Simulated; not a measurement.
**Smallest direct gap on the k points sampled of CsCaH₃ (Pm-3m, No. 221, 5 atoms in the cell; start mp-644203) at several levels of theory**

No measured value is used here.

| level (code) | value (eV) |
|---|---|
| PBEsol+SOC | 2.83 |
| r²SCAN+SOC | 3.55 |
| HSE06+SOC | 4.20 |
| PBE0 | 4.98 |
| r²SCAN0 | 5.29 |
| G0W0@PBEsol | 5.32 |

Computed values are for a static lattice. Levels without +SOC have no spin–orbit coupling; where heavier elements are present it shifts gaps, mostly down, and can invert bands.  Values are at the PBEsol cell. Cutoffs and k meshes differ between the levels. The program's density-functional and Hartree–Fock values are scalar-relativistic unless marked +SOC, with PAW data made under PBE.

A start named mp-… is a Materials Project structure, which need not be a measured phase.

The program is a code for electronic structure.
